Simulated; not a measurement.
Cu on monolayer 1H MoS2, one in a 3x3 cell, energies for each (79.0 Å²). Energies are against an atom of fcc Cu, without zero-point or thermal terms; each row is named by its start.

Host crystal: monolayer 1H MoS2, with a band gap (PBE, scalar-relativistic without spin-orbit coupling).

All values below come from PBE (plane waves to 420 eV, PAW).

Model: 28-atom slab, 2x2x1 mesh, Fermi-Dirac 0.01 eV, dipole correction, 1 atoms held, the rest relaxed; each run with such symmetry as its start has; spin-polarised, no spin-orbit, no U, no dispersion correction.

A negative adsorption energy means that the adsorbate is more stable on the surface than in its reference. Starts that drift may end in the same place. Heights count from the host atoms within 0.3 Å of the top one. Moments of ungapped slabs depend on the mesh.

```
starting site            E_ads (eV)  height (Å)  nearest host atom (Å)  bonded to  change of the vacuum step (eV)  lateral drift (Å)  moment (μB)
-----------------------  ----------  ----------  ---------------------  ---------  ------------------------------  -----------------  -----------
top S                          2.74        2.16                 S 2.17          S                           -0.21                0.0          1.0
over Mo at depth 1.6 Å         2.19        1.28                 S 2.26   Mo + 3 S                           -0.34                0.0          0.5
hollow S-S-S                   2.32        1.42                 S 2.31        3 S                           -0.49                0.0          0.5
bridge S-S (span 3.2 Å)        2.19        1.28                 S 2.26   Mo + 3 S                           -0.34                0.9          0.5
```
